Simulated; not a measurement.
System: interstitial Li in P3N5 (C2/c) (charge state +1). Calculation: PBE, PAW (plane waves to 420 eV).

Cell of 128 host sites held at the relaxed PBE lattice; the Γ point alone; Fermi-Dirac width 0.01 eV, spin-restricted; finite-size errors left in. Static, classical nuclei. The charge state is imposed; whether it is stable for some Fermi level was not computed. Sites that were not tried may lie lower. The start lies 0.063 eV above the lowest site run (PBE).

Barriers: single points on a 2×2×2 k-point mesh shifted by half a step at the bands' geometries.

Relaxed starting cell (atoms counted from 1):

```xyz
129
Lattice="16.4034 0.0000 0.0211 0.0000 11.8109 0.0000 -4.0155 0.0000 8.3445" Properties=species:S:1:pos:R:3 pbc="T T T"
P      1.0815     0.1156     6.1909
P      1.1177     5.9825     6.2982
P      9.3031     0.0891     6.2597
P      9.3091     6.0365     6.3102
P     -0.9999     2.8653     2.1067
P     -0.9915     8.7379     2.0586
P      7.2663     2.8781     2.1636
P      7.1924     8.7725     2.0744
P      4.9662     4.0710     0.5053
P      4.9992    10.0895     0.4132
P     13.1779     4.1507     0.4872
P     13.1736    10.0689     0.4790
P      3.2907     4.6686     7.9334
P      3.3436    10.6749     7.8791
P     11.5170     4.6922     7.9140
P     11.5078    10.6079     7.9027
P      5.3366     1.1624     3.7726
P      5.3209     7.1642     3.7140
P     13.5199     1.2048     3.7280
P     13.5220     7.1084     3.7426
P      2.9762     1.8149     4.5997
P      2.9651     7.5885     4.6731
P     11.1809     1.7506     4.6679
P     11.1717     7.6632     4.6509
N      6.6026     3.8059     0.9238
N      6.6296     9.6975     0.7672
N     14.8150     3.8136     0.8706
N     14.8031     9.6862     0.8306
N      1.6470     4.9965     7.5662
N      1.7089    10.9577     7.4395
N      9.8882     5.0539     7.5457
N      9.8728    10.9151     7.4976
N     -0.4247     3.8265     3.3652
N     -0.3898     9.7305     3.2816
N      7.7797     3.8080     3.4358
N      7.7908     9.7681     3.2882
N      0.4888     5.0434     5.0566
N      0.5270    10.9806     4.9323
N      8.7020     5.0769     5.0678
N      8.7110    10.9693     4.9866
N      2.3588     0.9179     5.7416
N      2.4905     6.5888     5.8010
N     10.6281     0.7899     5.7850
N     10.6234     6.7433     5.8077
N      6.0314     1.9585     2.5725
N      5.8407     8.1324     2.5804
N     14.0938     2.1455     2.6088
N     14.1240     8.0004     2.5966
N      3.8237     3.6866     6.8216
N      4.0819     9.8908     6.7585
N     12.0752     3.7411     6.7891
N     12.1411     9.7301     6.7667
N      4.2778     4.9364     1.6106
N      4.5506    11.2037     1.4766
N     12.5945     5.0646     1.6275
N     12.6536    11.0535     1.5971
N     -0.0715     0.0305     0.0621
N      0.0272     5.8909    -0.0191
N      7.9297     0.2185     0.1656
N      8.2020     5.8661     0.0141
N     -2.0238    -0.0204     4.1483
N     -2.0407     5.8985     4.2432
N      6.0936    -0.0808     4.3286
N      6.2534     5.9801     4.1220
P     -3.0075     3.0451     6.2765
P     -2.9802     8.9778     6.2355
P      5.1761     3.0821     6.2855
P      5.2502     8.9549     6.2682
P      3.0637     5.8115     2.0958
P      3.1469    11.7004     2.0805
P     11.2902     5.7916     2.1253
P     11.3164    11.7220     2.0904
P      0.8492     1.2089     0.4913
P      0.8898     7.1049     0.4329
P      9.0822     1.2786     0.4914
P      9.0657     7.0791     0.4826
P     -0.8030     1.6696     7.8882
P     -0.7823     7.6902     7.8956
P      7.4239     1.7366     7.8791
P      7.4000     7.6582     7.9386
P      1.1986     4.2134     3.7216
P      1.2447     9.9867     3.7126
P      9.4269     4.1719     3.7913
P      9.4302    10.0680     3.6994
P     -1.1439     4.7004     4.6719
P     -1.1172    10.6028     4.5844
P      7.0673     4.7711     4.6853
P      7.0914    10.5638     4.6471
N      2.4753     0.8105     0.8503
N      2.5291     6.7668     0.8197
N     10.6966     0.8319     0.8157
N     10.6928     6.7429     0.8678
N     -2.4142     2.0939     7.5414
N     -2.4044     7.9887     7.4759
N      5.7846     2.0735     7.4871
N      5.7620     7.9796     7.5348
N      3.7041     0.8807     3.3288
N      3.7013     6.7692     3.3328
N     11.8811     0.8882     3.3415
N     11.8898     6.7670     3.3588
N      4.6209     2.1483     4.9849
N      4.5829     8.0205     5.0317
N     12.8185     2.0851     5.0406
N     12.8031     8.0355     5.0094
N     -1.6768     3.7601     5.8221
N     -1.6475     9.6521     5.7257
N      6.4365     3.9023     5.8354
N      6.6163     9.5273     5.7360
N      1.7038     5.2159     2.6168
N      1.9855    10.7854     2.5780
N      9.9757     5.0934     2.6412
N     10.0120    10.9787     2.5589
N     -0.2705     0.7334     6.7338
N     -0.1120     6.8273     6.7762
N      7.9886     0.8132     6.7398
N      8.0025     6.7532     6.8069
N      0.3325     2.1597     1.6358
N      0.3306     8.0488     1.5585
N      8.6253     2.2802     1.6256
N      8.4767     7.9976     1.6160
N      4.3143     2.6885     0.0642
N      3.9991     8.9549     0.0923
N     12.3068     2.9416     0.0103
N     12.2329     8.8853     0.1013
N      2.1591     3.0373     4.0927
N      1.9707     8.7418     4.3248
N     10.2945     2.9694     4.2653
N     10.2663     8.8466     4.1848
Li     5.8332     0.9593     0.8008
```
Cell charge +1.

End state 1 differs by these moves (Å; atoms that move under 0.08 Å are left out):

```tsv
atom	element	Δx	Δy	Δz
26	N	0.02	0.07	0.04
29	N	0.02	0.07	0.04
41	N	-0.09	0.08	0.05
45	N	-0.09	0.08	0.05
49	N	-0.08	-0.12	0.07
50	N	-0.06	-0.06	0.00
53	N	-0.06	-0.06	0.00
54	N	-0.08	-0.12	0.07
57	N	0.08	-0.02	-0.05
59	N	0.07	0.05	-0.21
60	N	0.11	-0.05	-0.08
62	N	0.07	0.02	-0.06
64	N	0.07	0.04	-0.08
89	N	0.04	0.07	0.03
95	N	0.04	0.07	0.03
97	N	-0.03	-0.07	0.06
101	N	-0.03	-0.07	0.06
107	N	-0.12	0.08	-0.04
110	N	-0.12	0.08	-0.04
113	N	-0.06	-0.06	0.01
114	N	-0.07	-0.06	-0.02
119	N	-0.06	-0.06	0.01
120	N	-0.07	-0.06	-0.02
121	N	0.07	0.05	-0.21
122	N	0.11	-0.05	-0.08
123	N	0.08	-0.02	-0.05
126	N	0.07	0.04	-0.08
128	N	0.07	0.02	-0.06
129	Li	0.65	1.04	-1.58
```

**Question.** Predict the forward and backward barriers to end state 1 from PBE, PAW.

**Answer.** forward 0.19 eV, backward 0.19 eV; at the saddle point atom 129 has neighbours 2 N at 2.18, 2 N at 2.51, 2 N at 2.62; 2 P at 2.79 Å. The saddle point's order was not checked, and it lies on a symmetry element of the cell, where a band can be held.
